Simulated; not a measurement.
What Cd → In does to CdSe

Base system: CdSe in the wurtzite structure (space group P6_3mc, No. 186; a = 4.302 Å, c = 7.021 Å).

One thing is altered: In takes the place of Cd on all its sites, then cell and atoms are relaxed.

Method: PBEsol, PAW, cutoff 420 eV, no spin-orbit coupling, earlier PAW set. Γ-centred 13×13×6 mesh, Fermi–Dirac width 0.05 eV, for the changed cell.

The volume per atom rises by 2.54 Å³ (28.13 Å³ → 30.67 Å³) and the density decreases by 0.40 g/cm³, from 5.65 g/cm³ to 5.25 g/cm³. The lattice parameter a falls by 0.205 Å to 4.097 Å and the c/a ratio increases by 0.428 (1.632 → 2.060). The space group remains P6_3mc (No. 186) and the shortest interatomic distance goes up by 0.1096 Å, from 2.633 Å to 2.742 Å. The band gap becomes zero (base: 0.54 eV).

Final structure:

```yaml
crystal:
  lattice:
    - [4.09725, 0.00000, 0.00000]
    - [-2.04862, 3.54832, 0.00000]
    - [0.00000, 0.00000, 8.43925]
  atoms:
    - { symbol: In, position: [0.33333, 0.66667, 0.01958] }
    - { symbol: In, position: [0.66667, 0.33333, 0.51958] }
    - { symbol: Se, position: [0.33333, 0.66667, 0.35522] }
    - { symbol: Se, position: [0.66667, 0.33333, 0.85522] }
```

Whether these cells are dynamically stable was not tested. As relaxed here, InSe is a hypothetical phase, not in the database extracts checked. The final runs are not spin-polarised. InSe changed shape or symmetry markedly on relaxing and may have left the parent's structure type.
